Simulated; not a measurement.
Cell and atoms of amorphous Si24O51Lu2: The frame is taken from the quench, at a set temperature of 300 K (mean kinetic temperature of the stretch 344 K), run with the CHGNet potential and a short-range wall. O atoms were pushed apart under 1.9 Å during the dynamics, to hinder bonds among them. The volume is set by the preparation, not predicted. It is a model cell: composition and starting density were chosen by hand, and all elements were melted together. The stretch lasted under a few ps.

```
Lu2O51Si24
1.0
   10.50166     0.00000     0.00000
    0.00000    10.50166     0.00000
    0.00000     0.00000    10.50166
Si O Lu
24 51 2
Cartesian
  4.90419   8.35358   8.36279
  0.20019   6.47886   0.52306
 10.40017   2.12955   5.17606
  5.76263   5.56576   8.67925
  2.22742   5.53042   2.43386
  6.61152   1.74987   0.24725
  5.15655   5.42047   2.72726
  0.94558   1.21279  10.32208
 10.14574   8.93898   9.24440
  7.84941   5.01473   6.55402
  3.13277   0.39499   8.66350
  4.22255   2.96637   9.33552
  0.33390   4.89250   6.72603
  5.74137   2.25735   3.02715
  6.30794   9.50020   5.78917
  7.65265   6.90786   1.77953
  0.20124   3.00448   2.17708
  7.34053   1.92437   5.78844
  8.43398   7.50789   4.68131
  1.99197  10.46753   5.88909
  4.07555  10.29736   3.78029
  7.16390   9.19599  10.22325
  0.39276   7.95509   6.26955
  1.30537   3.95731   9.38596
  2.04657   0.26835   7.43609
  1.77368   8.77040   5.70368
  9.29222   4.92612   7.49550
  0.33397   5.08886  10.12371
  9.51651   3.70720   1.39872
  3.21167   9.14872   3.20799
  6.73307   0.51291   6.38453
  8.60843   8.83670   9.53982
  1.56921   4.06391   2.27206
  5.18448   6.32808   4.04689
  1.23591   6.66818   1.68274
  5.07444   2.30623   0.05059
  9.07557   6.36047   0.97694
  2.86897   3.75847   9.89561
  1.46182   4.48912   7.88896
  5.15195   8.54326   6.69145
  6.97810   8.20435   1.01730
 10.28607   2.49715   3.62562
  5.05672   3.77500   2.97790
  8.23555   7.56009   3.12459
  0.40637   7.63701   9.92829
  0.84523   6.41100   6.49894
 10.47401   8.75102   7.64317
  0.37284   3.64114   5.76733
  6.59887   5.69038   1.92438
  8.33944   6.00335   5.33908
  6.22230   8.80033   9.02388
  7.50753   8.45541   5.58039
  3.77797   9.38067   8.82590
  5.60248   9.67628   4.35257
  7.29911   3.44499   6.38415
  3.76766   5.54856   1.90507
  4.07327   1.68955   8.22462
  4.99891   4.15321   8.57976
  0.82037   1.67476   1.34852
  9.94281   8.03746   4.89015
  6.68836   5.77124   7.29505
  0.82190   0.80770   5.23219
  8.95151   1.63717   5.77419
  3.47333   0.18517   5.28027
  7.56152   2.58993   9.76557
  2.51934   0.83759  10.15721
  6.77258   0.14396   0.18850
  6.84526   5.64145   9.82364
  2.17675   6.10987   3.96614
  4.53913   1.13511   2.98330
  6.58736   2.03567   4.41852
  0.52149   2.50946   9.35272
  6.83044   1.99604   1.93331
  0.21228  10.31406   9.84099
  4.67804   6.83187   8.85555
  8.42182   4.40295  10.28104
  3.46985   7.48310   4.56071
```

The numbers are results of PBE, scalar-relativistic without spin-orbit coupling (plane waves to 420 eV, PAW), not measurements. Sampling: the zone centre alone; Fermi-Dirac width 0.02 eV; no spin polarisation.

Task: What static pressure (without the ions' kinetic part) does the frame have on this sampling and cutoff?

Result: 0.90 GPa

Task: Which atoms bear the largest forces, and how large is the r.m.s. force component?

Result: Si21 (3.85 eV/Å along [0.85, 0.38, 0.36]), O73 (3.55 eV/Å along [0.34, -0.04, -0.94]), Si13 (3.53 eV/Å along [-0.04, -0.07, 1.00]), Si14 (2.69 eV/Å along [-0.50, 0.44, 0.75]), O60 (2.43 eV/Å along [0.56, 0.09, 0.82]), Si7 (2.30 eV/Å along [0.35, -0.81, 0.48]), Si1 (2.27 eV/Å along [-0.23, -0.19, -0.95]), O48 (2.19 eV/Å along [-0.07, -0.83, -0.55]). The r.m.s. component is 0.92 eV/Å.
